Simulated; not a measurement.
# hexagonal La2O3 (0 0 1) on silicon (1 1 1) (film strained to the substrate, faces as cut)

A periodic stack without vacuum, hexagonal La2O3 (0 0 1) on silicon (1 1 1) (film strained to the substrate, faces as cut): substrate slab Si10, film La4O6, surface cells [[0, -1], [1, -1]] and [[0, -1], [1, 0]], film strained by -1.8 and -1.8 %, faces Si/Si and O/O as cut (like faces can put a slab off its formula).

The start was prepared with a machine-learned potential, and the result is one local minimum, with the in-plane cell held and forces under 0.04 eV/Å; the film can end far from its bulk form.

The numbers are results of PBE (plane waves to 420 eV, PAW), not measurements. No spin–orbit coupling; the runs are not spin-polarised; PBE gaps are too small against experiment. Its k-point mesh 7×7×1, Fermi–Dirac width 0.05 eV.

interface area: 13.0 Å²
period: 28.11 Å
gaps between the outermost planes at the two interfaces: 1.72 and 1.72 Å
La–Si contacts across the interfaces within 1.22 times the sum of covalent radii: 6, mean 3.59 Å
O–Si contacts across the interfaces within 1.22 times the sum of covalent radii: 2, mean 1.72 Å

```
CELL_PARAMETERS angstrom
      3.86786    -0.00004     0.02207
      1.93383     3.34934     0.07733
     -0.16171    -0.56409    28.10405
ATOMIC_POSITIONS crystal
  Si 0.16457 0.92508 0.06566
  Si 0.83128 0.59166 0.04038
  Si 0.49782 0.25867 0.17701
  Si 0.16453 0.92527 0.14991
  Si 0.83111 0.59207 0.28864
  Si 0.49782 0.25867 0.26122
  Si 0.16444 0.92536 0.39995
  Si 0.83114 0.59197 0.37285
  Si 0.49788 0.25835 0.50949
  Si 0.16457 0.92500 0.48420
  La 0.49807 0.25788 0.71789
  La 0.83122 0.59153 0.60972
  O  0.16462 0.92478 0.65843
  O  0.49789 0.25831 0.57076
  O  0.83134 0.59131 0.74315
  La 0.49805 0.25808 0.94019
  La 0.83134 0.59137 0.83199
  O  0.16471 0.92473 0.89152
  O  0.49806 0.25795 0.80680
  O  0.83132 0.59157 0.97911
```
